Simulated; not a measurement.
F on the 1x1 (001) (indexed on the two-atom tetragonal cell) surface of TiAl (cut with top plane Ti), one in a 2x2 cell: adsorption energies (eV for each) against ½ F2(g) (plane waves, PAW). Structures relaxed with PBE; the other functionals are single points on them, with slab and gas at the same level. No dispersion, zero-point or thermal terms. Rows are starts at which the adsorbate stayed.

Slab: 21 atoms with the F counted, 7.9 Å thick at the start under the adsorbate (thin: gaps and levels are the slab's own); k 5x5x1, smearing 0.1 eV, dipole-corrected; 8 atoms held, the rest relaxed; each run with such symmetry as its start has; no spin, no spin-orbit, no U, no dispersion correction.

```json
[
 {"site": "top Ti", "PBE": "-4.59", "RPBE": "-4.47", "r2SCAN": "…"},
 {"site": "hollow Ti-Ti-Ti-Ti over Al at depth 1.9 Å", "PBE": "-4.93", "RPBE": "-4.76", "r2SCAN": "…"},
 {"site": "bridge Ti-Ti (span 2.8 Å)", "PBE": "-5.01", "RPBE": "-4.83", "r2SCAN": "…"}
]
```

Q: Fill in the missing entries.

A: 
- top Ti, r2SCAN: -4.85
- hollow Ti-Ti-Ti-Ti over Al at depth 1.9 Å, r2SCAN: -5.39
- bridge Ti-Ti (span 2.8 Å), r2SCAN: -5.43

RPBE moves the energies by 0.15 eV on average against PBE and puts 'bridge Ti-Ti (span 2.8 Å)' lowest, as PBE does. r2SCAN moves the energies by -0.38 eV on average against PBE and puts 'bridge Ti-Ti (span 2.8 Å)' lowest, as PBE does.

The program is an electronic-structure code.
